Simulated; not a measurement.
Cd_Se in zinc-blende CdSe (start: the Se site; 64-site cell, 2×2×2 shifted sampling), charge +2. These are PBE, PAW (plane waves to 420 eV) values and carry that method's errors.

```
Item                                               Value
---------------------------------------  ---------------
total energy of the defect cell          -441991.6647 eV
total energy of the perfect cell         -439193.4990 eV
μ(Se) in trigonal Se, atoms added −1       -5469.0792 eV
μ(Cd) in hcp Cd, atoms added +1            -8254.4518 eV
Δμ(Se), Cd-rich                                -1.265 eV
Δμ(Cd), Cd-rich                                 0.000 eV
valence-band maximum on the cell's zero         6.700 eV
image correction with alignment                 0.583 eV
Fermi level above the maximum                    0.20 eV
```

### Question
Work out the formation energy.

### Answer
E_f = E(defect) − E(perfect) − Σ n μ + q (E_VBM + E_F) + E_corr = -2798.166 − (-2784.108) + (13.800) + (0.583) = 0.32 eV.
